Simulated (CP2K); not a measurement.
Several settings converged on GaSb (R3m, 2 atoms in the cell)

```yaml
crystal:
  lattice:
    - [4.33492, 0.00000, 0.00000]
    - [2.16746, 3.75415, 0.00000]
    - [2.16746, 1.25138, 3.53945]
  atoms:
    - { symbol: Ga, position: [0.00471, 0.00471, 0.00471] }
    - { symbol: Sb, position: [0.25000, 0.25000, 0.25000] }
```

Base method: PBEsol, GPW, DZVP-MOLOPT-SR-GTH basis, GTH-PBE potentials (GTH_POTENTIALS) in CP2K 2026.2.

Base settings: CUTOFF = 600 Ry; REL_CUTOFF = 60 Ry; SMEAR/METHOD = FERMI_DIRAC; ELECTRONIC_TEMPERATURE = 232.09 K; KPOINTS/SCHEME = MONKHORST-PACK 3 3 3; XC_FUNCTIONAL = PBE:PBESOL; Ga/BASIS_SET = DZVP-MOLOPT-SR-GTH-q13; Ga/POTENTIAL = GTH-PBE-q13; Sb/BASIS_SET = DZVP-MOLOPT-SR-GTH-q5; Sb/POTENTIAL = GTH-PBE-q5.

**Shifted k-point meshes**

Shifted meshes do not hold Γ, so a gap read on them misses any band edge there.

Only quantities that move along the ladder and can be compared are tabulated.

| KPOINTS/SCHEME | free energy less the last step's (meV/atom) | pressure (GPa) | largest difference of a force vector from the last step's (eV/Å) | gap on the mesh (eV) |
|---|---|---|---|---|
| MONKHORST-PACK 2 2 2 | 90.53 | 1.13 | 0.590 | 1.375 |
| MACDONALD 3 3 3 0.1666666667 0.1666666667 0.1666666667 | 13.63 | 0.89 | 0.102 | 0.703 |
| MONKHORST-PACK 4 4 4 | 3.74 | 0.90 | 0.002 | 0.683 |
| MONKHORST-PACK 6 6 6 | 0.81 | 0.94 | 0.019 | 0.491 |
| MONKHORST-PACK 8 8 8 | 0.28 | 0.95 | 0.010 | 0.414 |
| MACDONALD 9 9 9 0.05555555556 0.05555555556 0.05555555556 | 0.17 | 0.95 | 0.007 | 0.369 |
| MACDONALD 11 11 11 0.04545454545 0.04545454545 0.04545454545 | 0.05 | 0.95 | 0.002 | 0.349 |
| MACDONALD 13 13 13 0.03846153846 0.03846153846 0.03846153846 | 0.00 | 0.95 | 0.000 | 0.336 |

Coarsest KPOINTS/SCHEME that holds the forces within 0.02 eV/Å of the last step, with all finer ones: MONKHORST-PACK 4 4 4; the step before is off by 0.10 eV/Å.

Coarsest KPOINTS/SCHEME that holds the pressure within 0.1 GPa of the last step, with all finer ones: MACDONALD 3 3 3 0.1666666667 0.1666666667 0.1666666667; the step before is off by 0.18 GPa.

**The k-point mesh at a smearing width of 0.3 eV**

In this ladder: ELECTRONIC_TEMPERATURE = 3481.36 K. Moved along: GAMMA_CENTERED.

Only quantities that move along the ladder and can be compared are tabulated.

```csv
KPOINTS/SCHEME,free energy less the last step's (meV/atom),pressure (GPa),largest difference of a force vector from the last step's (eV/Å)
MONKHORST-PACK 3 3 3,274.00,3.38,0.053
MONKHORST-PACK 4 4 4,84.59,1.98,0.026
MONKHORST-PACK 5 5 5,28.50,1.51,0.016
MONKHORST-PACK 6 6 6,10.12,1.32,0.010
MONKHORST-PACK 7 7 7,3.64,1.24,0.006
MONKHORST-PACK 8 8 8,1.30,1.20,0.003
MONKHORST-PACK 12 12 12,0.00,1.17,0.000
```

Coarsest KPOINTS/SCHEME that holds the pressure within 0.5 GPa of the last step, with all finer ones: MONKHORST-PACK 5 5 5; the step before is off by 0.81 GPa.

Coarsest KPOINTS/SCHEME that holds the free energy within 5 meV/atom of the last step, with all finer ones: MONKHORST-PACK 7 7 7; the step before is off by 10 meV/atom.

**The width of Methfessel-Paxton smearing**

In this ladder: SMEAR/METHOD = METHFESSEL_PAXTON; ELECTRONIC_TEMPERATURE = default; KPOINTS/SCHEME = MONKHORST-PACK 5 5 5.

Narrow widths need finer meshes than wide ones, so the last steps can hold mesh noise.

Only quantities that move along the ladder and can be compared are tabulated; pressure and forces are left out, as mesh noise rules them at narrow widths.

| SIGMA | free energy less the last step's (meV/atom) |
|---|---|
| 1 eV | 16.15 |
| 0.5 eV | 1.76 |
| 0.3 eV | 0.14 |
| 0.2 eV | -0.03 |
| 0.1 eV | -0.10 |
| 0.05 eV | 0.00 |

Widest SIGMA that holds the free energy within 1 meV/atom of the last step, with all finer ones: 0.3 eV; the step before is off by 1.8 meV/atom.

On the base run: the starting cell has typed, rounded lattice constants, without a prior relaxation at this level. Its lattice was rescaled by up to half a per cent. One atom was moved a little off its site on purpose. Spin-orbit coupling is off. Values carry the incompleteness of an atom-centred basis. The potentials were made for another functional than the one used. The base run's pressure of about 3 GPa comes mostly from its coarse k-point mesh: the finest shifted meshes give 0.95 GPa for the same cell. The run gives no clean gap (levels at the Fermi energy touch, overlap or are partly filled at this smearing), which alone does not show that the compound is a metal. Without a gap this mesh is coarse (it stands for a supercell whose shortest vector is 13 Å).

Left out of this page: 2 runs of the series outside the window shown, repeating another row's setting, or not comparable.
